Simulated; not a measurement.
Si on the Hf site + O vacancy in monoclinic HfO2 (start: the Hf site; O(1,3-fold) 2.15 Å away; 96-site cell, 2×2×2 shifted sampling). The numbers are results of PBE, PAW (plane waves to 420 eV), not measurements. Total energies of the localised charge states, counted from that of charge +2, and their image corrections (point charge with alignment); the host's valence-band maximum lies at 13.691 eV on the cells' energy zero and its gap is 4.04 eV.

| charge | moment (μB) | E − E(first) (eV) | correction (eV) |
|---|---|---|---|
| +2 | not spin-polarised | 0.000 | -0.462 |
| +1 | 1.0 | 16.831 | -0.299 |
| 0 | not spin-polarised | 33.495 | 0.000 |

Question: Derive the transition levels above the valence-band maximum and say which of them are thermodynamic.

Answer: A level is the Fermi energy at which two charges have equal formation energy: ε(q/q′) = [E(q′) + corr(q′) − E(q) − corr(q)] / (q − q′) − E_VBM.
ε(+2/+1) = [(16.831 + -0.299) − (0.000 + -0.462)] / 1 − 13.691 = 3.30 eV
ε(+1/0) = [(33.495 + 0.000) − (16.831 + -0.299)] / 1 − 13.691 = 3.27 eV
With these numbers charge +1 lies just above the lower envelope where its neighbours cross, so the level that counts is ε(+2/0) = [(33.495 + 0.000) − (0.000 + -0.462)] / 2 − 13.691 = 3.29 eV.
Thermodynamic levels at least 0.1 eV inside the gap: (+2/0) at 3.29 eV. Levels hold only to tenths of an eV in this cell, and ε(+2/+1) and ε(+1/0) lie much closer together than that, so whether charge +1 has a narrow stable range of its own isn't settled. Only the charges listed were compared. The geometries come from one start. Flagged in the runs: a doubtful potential alignment, a host whose relaxation on this sampling wasn't shown to rest, a strain field that reaches the edge of the cell.
